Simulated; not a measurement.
A computed series for HfV2: response to strain

Base system: HfV2 in the cubic Laves (MgCu2 type) structure (space group Fd-3m, No. 227).

```xyz
6
Lattice="0.0000 3.6096 3.6096 3.6096 0.0000 3.6096 3.6096 3.6096 0.0000" Properties=species:S:1:pos:R:3 pbc="T T T"
Hf     0.0000     0.0000     0.0000
Hf     1.8048     1.8048     1.8048
V      4.5120     4.5120     4.5120
V      4.5120     2.7072     2.7072
V      2.7072     2.7072     4.5120
V      2.7072     4.5120     2.7072
```

Cartesian axes are those of the cell as printed.

Strains are applied to the cell and any free atomic positions relax; under biaxial strain the out-of-plane vector relaxes too.

All numbers come from PBEsol (PAW, without spin-orbit coupling).

Notes on the quantities. pressure: mean of the normal stresses, compression positive.

```json
[
 {"case": "base", "shortest interatomic distance": "4.823 bohr", "pressure": "0.0 GPa", "space group": "Fd-3m (No. 227)"},
 {"case": "biaxial strain +1.05 %, plane normal [110], relaxed out of plane", "shortest interatomic distance": "4.732 bohr", "pressure": "-0.2 GPa", "space group": "Imma (No. 74)"},
 {"case": "biaxial strain −1.28 %, plane normal [111], relaxed out of plane", "shortest interatomic distance": "4.762 bohr", "pressure": "0.4 GPa", "space group": "R-3m (No. 166)"},
 {"case": "tensor shear ε_xz = +3.85 %", "shortest interatomic distance": "4.638 bohr", "pressure": "0.6 GPa", "space group": "Imma (No. 74)"}
]
```

A biaxial case was relaxed in a doubled cell and then solved in the primitive one. Without a gap, meshes like the base's 11×11×11 leave anisotropic stresses uncertain by several tenths of a GPa, and small strain energies with them. Stability against distortions was not tested. Seeded moments were not kept for the base. All final runs are without spin polarisation.
